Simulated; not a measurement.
A self-consistent single point of Al₃Sc (P4mm, 4 atoms in the cell) with the unnamed code.

Method of the run: PBE, PAW files (plane waves; the unnamed code).

The change in words: lattice scaled by 0.98; kpoints.mp_grid.grid: 8 8 8 → 7 7 7; scf.occupations.width: 0.0073 Ry → 0.0037 Ry. Reference geometry:
```yaml
crystal:
  lattice:
    - [4.08770, 0.00000, 0.00000]
    - [0.00000, 4.08770, 0.00000]
    - [0.00000, 0.00000, 4.08770]
  atoms:
    - { symbol: Sc, position: [0.00000, 0.00000, 0.01223] }
    - { symbol: Al, position: [0.00000, 0.50000, 0.50000] }
    - { symbol: Al, position: [0.50000, 0.00000, 0.50000] }
    - { symbol: Al, position: [0.50000, 0.50000, 0.00000] }
```

Reference input (self-consistent single point, DFT, PBE, plane waves, PAW files): basis.ecutwfc = 30.9 Ry; kpoints.mp_grid.grid = 8 8 8; hamiltonian.xc = pbe; hamiltonian.pseudopotentials = {kind: paw} (the program's default PAW files); scf.occupations.method = fermi_dirac; scf.occupations.width = 0.0073 Ry. This run's input differs from it in these lines:

Unnamed-code input:
```diff
@@ -3,5 +3,5 @@
   lattice:
-    - [4.08770000, 0.00000000, 0.00000000]
-    - [0.00000000, 4.08770000, 0.00000000]
-    - [0.00000000, 0.00000000, 4.08770000]
+    - [4.00594600, 0.00000000, 0.00000000]
+    - [0.00000000, 4.00594600, 0.00000000]
+    - [0.00000000, 0.00000000, 4.00594600]
   atoms:
@@ -14,3 +14,3 @@
 kpoints:
-  mp_grid: { grid: [8, 8, 8] }
+  mp_grid: { grid: [7, 7, 7] }
 hamiltonian:
@@ -19,3 +19,3 @@
 scf:
-  occupations: { method: fermi_dirac, width: 0.0073 Ry }
+  occupations: { method: fermi_dirac, width: 0.0037 Ry }
 output:
```

The program printed (abridged):

```
SCF iter   1: F=—  HF=-3750.357838 eV  |F-HF|=—  |Δ(HF+E_count)|=         —  Δρ=2.78e-2  dr2=9.84e-1  ethr=3.10e-3  ⟨swp⟩=5.7  Hψ=3080  notcnv=0
all-band conjugate gradients solve this SCF's bands
preconditioner: auto → Kerker (q_TF=auto, 2.246 Å⁻¹)
SCF iter   2: F=—  HF=-3750.155849 eV  |F-HF|=—  |Δ(HF+E_count)|=   2.02e-1  Δρ=1.75e-2  dr2=2.84e-1  ethr=3.10e-3  ⟨swp⟩=2.0  Hψ=1027  notcnv=0
SCF iter   3: F=—  HF=-3750.036144 eV  |F-HF|=—  |Δ(HF+E_count)|=   1.20e-1  Δρ=6.26e-3  dr2=4.22e-2  ethr=1.42e-3  ⟨swp⟩=3.0  Hψ=1071  notcnv=0
SCF iter   4: F=—  HF=-3750.023361 eV  |F-HF|=—  |Δ(HF+E_count)|=   1.28e-2  Δρ=9.68e-4  dr2=4.08e-4  ethr=2.11e-4  ⟨swp⟩=2.1  Hψ=910  notcnv=0
SCF iter   5: F=—  HF=-3750.023201 eV  |F-HF|=—  |Δ(HF+E_count)|=   1.60e-4  Δρ=1.36e-4  dr2=1.82e-5  ethr=2.04e-6  ⟨swp⟩=2.5  Hψ=757  notcnv=0
SCF iter   6: F=—  HF=-3750.023144 eV  |F-HF|=—  |Δ(HF+E_count)|=   5.70e-5  Δρ=1.65e-5  dr2=1.87e-7  ethr=9.10e-8  ⟨swp⟩=2.3  Hψ=737  notcnv=0
SCF iter   7: F=-3750.023144 eV  HF=-3750.023144 eV  |F-HF|=8.75e-10  |Δ(HF+E_count)|=   7.35e-9  Δρ=2.42e-6  dr2=2.66e-9  ethr=5.00e-10  ⟨swp⟩=4.7  Hψ=1994  notcnv=0
SCF 1 converged in 7 iterations: F = -3750.023144 eV  dr2 = 2.66e-9
Free energy (F): -3750.023144 eV
Internal energy: -3750.010301 eV  (E = F + TS)
E sigma→0 (E₀):  -3750.016722 eV
Entropy (-TS):   -0.012843 eV (-3.211 meV/atom)
Fermi energy:    9.765460 eV
--- Forces (eV/Å), atoms counted from 1 ---
  atom   1  Sc    -0.00000000     0.00000000    -0.56596086
  atom   2  Al     0.00000000     0.00000000     0.25849313
  atom   3  Al     0.00000000     0.00000000     0.25849313
  atom   4  Al     0.00000000     0.00000000     0.04897499
--- Stress (GPa, compression-positive) ---
        7.481495       0.000000      -0.000000
        0.000000       7.481495       0.000000
       -0.000000       0.000000       7.487383
  P = ⅓ Tr σ = 7.4835 GPa (74.835 kbar)
  The stress holds the Pulay correction. Without it, at fixed plane waves, as pw.x and ABINIT print it: P = 7.4512 GPa
```

The run converged in 7 iterations. Against the reference run the free energy rises by 30.0 meV/atom, the pressure goes from 1.31 to 7.48 GPa and the largest force goes from 0.485 to 0.566 eV/Å.

The starting cell has typed, rounded lattice constants, without a prior relaxation at this level. Its lattice was rescaled by up to half a per cent. One atom was moved a little off its site on purpose. For this run, on top of that: lattice scaled by 0.98. With a pressure of about 7 GPa the cell is away from its equilibrium volume at this level. The unnamed code's pressure includes its estimate of the finite-basis (Pulay) stress.
